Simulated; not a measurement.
For Cs2O (R-3m, No. 166), PBE-D3(BJ) (plane waves, PAW) gives:

lattice constant a: 4.184 Å
lattice parameter c: 20.069 Å

Task: What does HSE06 (plane waves, PAW) give for the same quantities?

Result: 
- lattice constant a: 4.218 Å (increases by 0.8 %)
- lattice parameter c: 21.882 Å (grows by 9.0 %)

Changes are worked out from the printed values.

Unless a cell is named, each level is at its own relaxed cell (PBE-D3(BJ) 33.80, HSE06 37.45 Å³/atom).

The program's density-functional and Hartree–Fock values are scalar-relativistic unless marked +SOC, with PAW data made under PBE.
